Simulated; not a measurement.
The parent structure is GaP in the zinc blende structure (space group F-43m, No. 216; a = 5.4390 Å).

Levels (PAW, earlier PAW set): PBEsol (420 eV, no spin-orbit coupling); HSE06 (420 eV, without spin-orbit coupling).

The geometry is relaxed with PBEsol.

| Property | Value |
|---|---|
| PBEsol band gap | 1.45 eV |

With HSE06 at the same geometry, the band gap grows by 0.79 eV, from 1.45 eV to 2.24 eV.

Single points use the geometry relaxed with PBEsol. HSE06 gaps are upper bounds (no full band path). No phonon test of stability was made.
